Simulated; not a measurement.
**Effect of non-magnetic on FeO**

The parent structure is FeO in the rock salt structure (space group Fm-3m, No. 225; a = 4.246 Å; ferromagnetic).

Now apply this change: spin polarisation is switched off and the cell is relaxed again.

The values are results of PBEsol, PAW, 420 eV (no SOC), not measurements. Γ-centred 16×16×16 mesh, Fermi–Dirac width 0.05 eV, for the changed cell.

* **Volume per atom**: 8.17 Å³ (base 9.57 Å³)
* **Lattice parameter a**: 4.029 Å (base 4.246 Å)
* **Space group (of the atoms, moments ignored)**: Fm-3m (No. 225) (base Fm-3m (No. 225))
* **Shortest interatomic distance**: 2.014 Å (base 2.123 Å)
* **Energy relative to the base (σ→0)**: +0.50 eV/atom (to 0.01 eV only: unlike meshes or grids)
* **Band gap**: zero (base zero)

Final structure:

```
FeO
1.0
    0.00000     2.01444     2.01444
    2.01444     0.00000     2.01444
    2.01444     2.01444     0.00000
Fe O
1 1
Direct
  0.00000   0.00000   0.00000
  0.50000   0.50000   0.50000
```

The magnetic state is the one reached from the starting moments; the real material's order can differ, and small cells can't hold many antiferromagnetic ones. Whether these cells are dynamically stable was not tested. No Hubbard U is applied, and correlation can decide whether such a compound is a metal. The base started in P-1 and relaxed to Fm-3m at this level. Spin-polarised in the final run: base; the other runs are not. In its common phase, real FeO is an antiferromagnetic insulator at low temperature.
